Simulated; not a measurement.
A structure of MgF2-1T on MgF2-1T (facing F atop F, which symmetry holds and which is mostly a maximum against sliding) off equilibrium:

```yaml
crystal:
  lattice:
    - [3.09558, 0.00000, 0.00000]
    - [-1.54779, 2.68085, 0.00000]
    - [0.00000, 0.00000, 25.86400]
  atoms:
    - { symbol: F, position: [0.66667, 0.33333, 0.34797] }
    - { symbol: Mg, position: [0.00000, 0.00000, 0.39402] }
    - { symbol: F, position: [0.33333, 0.66667, 0.44007] }
    - { symbol: F, position: [0.33333, 0.66667, 0.55993] }
    - { symbol: Mg, position: [0.66667, 0.33333, 0.60598] }
    - { symbol: F, position: [0.00000, 0.00000, 0.65203] }
```

The numbers are results of PBE+D3(BJ) (plane waves to 420 eV, PAW), not measurements. Scalar-relativistic, without spin–orbit coupling. Its k-point mesh 12×12×1, Fermi–Dirac width 0.01 eV. A dipole correction is on.

### Question
What forces act on the atoms (eV/Å, in the order given)?

### Answer
| atom | Fx | Fy | Fz |
|---|---|---|---|
| F1 | 0.000 | 0.000 | 2.099 |
| Mg2 | 0.000 | 0.000 | 0.023 |
| F3 | 0.000 | 0.000 | -2.104 |
| F4 | 0.000 | 0.000 | 2.104 |
| Mg5 | 0.000 | 0.000 | -0.023 |
| F6 | 0.000 | 0.000 | -2.099 |
